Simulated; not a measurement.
Base system: CoAgO2 (space group P6_3/mmc, No. 194; non-magnetic; a cell from a computed database, its experimental status unchecked).

```yaml
crystal:
  lattice:
    - [2.84259, 0.00000, 0.00000]
    - [-1.42130, 2.46176, 0.00000]
    - [0.00000, 0.00000, 12.24502]
  atoms:
    - { symbol: Co, position: [0.00000, 0.00000, 0.00000] }
    - { symbol: Co, position: [0.00000, 0.00000, 0.50000] }
    - { symbol: Ag, position: [0.66667, 0.33333, 0.75000] }
    - { symbol: Ag, position: [0.33333, 0.66667, 0.25000] }
    - { symbol: O, position: [0.66667, 0.33333, 0.57725] }
    - { symbol: O, position: [0.33333, 0.66667, 0.42275] }
    - { symbol: O, position: [0.33333, 0.66667, 0.07725] }
    - { symbol: O, position: [0.66667, 0.33333, 0.92275] }
```

Cartesian axes are those of the cell as printed.

The values are results of DFT with PBEsol, PAW potentials and a 420 eV plane-wave cutoff, no spin-orbit coupling, not measurements.

The change: uniaxial strain ε_yy = +5.27 %, all other strain components held at zero, atoms relaxed at fixed cell.

Stress of the strained cell less that of the base (GPa, compression positive):
```
  -4.66    0.00    0.00
   0.00  -14.10    0.00
   0.00    0.00   -5.42
```

Task: Which secant stiffness values (nonlinear terms included at this strain) does this give?

Result: −Δσ_ii/ε with ε = 0.0527: C22 ≈ 268 GPa, C12 ≈ 88 GPa and C23 ≈ 103 GPa.

As a check, the harmonic strain energy −½ V₀ Δσ:ε is 25 meV/atom; the computed energy rise is 26 meV/atom.

Whether these cells are dynamically stable was not tested. Starting moments died away, wholly or in part, for the base; another magnetic solution may exist. No Hubbard U is applied. All final runs are without spin polarisation.
